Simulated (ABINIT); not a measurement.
## σxx against uniaxial strain in fcc Al (space group 225): C11 (ABINIT, LDA)

```
Al
1.0
    0.00000     1.98923     1.98923
    1.95939     0.00000     1.98923
    1.95939     1.98923     0.00000
Al
1
Direct
  0.00000   0.00000   0.00000
```

Computed with LDA (PW92), norm-conserving pseudopotentials (PseudoDojo nc-sr-04 LDA standard) (plane waves; ABINIT 10.0.3). Settings: pseudos = [Al.upf]; ecut = 29 Ha; occopt = 3; tsmear = 0.00183747 Ha; ngkpt = 38 38 38; nshiftk = 1; shiftk = 0 0 0; potentials = PseudoDojo nc-sr-04 LDA standard; nband = 7; kptopt = 1; nstep = 60; toldfe = 1e-09 Ha. The cell above is the first row's. The rows stretch one cube axis (x) by the strain ε and hold the other two. Stress is positive in tension. In all rows the k mesh is held.

```csv
ε (%),σxx (GPa)
-1.5,?
-1.0,-1.20
-0.5,-0.58
0.0,0.00
0.5,0.56
1.0,1.12
1.5,1.66
2.0,2.16
```

The 7 complete rows are fitted with a parabola, σxx against ε. Least squares gives σxx = 0.000 + 1.1581·ε - 0.0381·ε². Residuals (row less fit): -0.004, 0.009, 0.000, -0.010, 0.000, 0.009, -0.004; standard error 0.008 (degrees of freedom: 4). The slope at ε = 0, 1.1581 GPa per cent, gives C11 ≈ 100 × 1.1581 = 116 GPa, for the static lattice.

Q: Predict the withheld σxx at ε = -1.5 from the fit, and compare with the calculation.

A: σxx = 0.000 + 1.1581 × (-1.5) - 0.0381 × (-1.5)² = -1.823 GPa. The calculation gives -1.85 GPa, 0.027 GPa below the prediction (0.7 % of the range of σxx in the table). The row lies outside the fitted rows, so this is an extrapolation. From the scatter of the fitted rows alone, a prediction at this place has a standard error of 0.015 GPa, so the miss is 1.8 times that.

Carrying the step between the two nearest rows on in a straight line would have given -1.82, off by 0.03; series whose last step already gives the withheld value aren't shown. The reference cell has the volume at which an earlier scan in this program and functional put its minimum by a fit. The unstrained cell stands at a pressure of 0.00 GPa, and the constants belong to that pressure. Without a gap such slopes are sensitive to mesh and smearing. Cutoffs and mesh are single choices, not tested for convergence of this quantity. Series with a scatter that would blur these digits, or in which a gap closes, are not shown. Strain series were run only where this level's volume lies within 10 % of a first guess from the measured size.
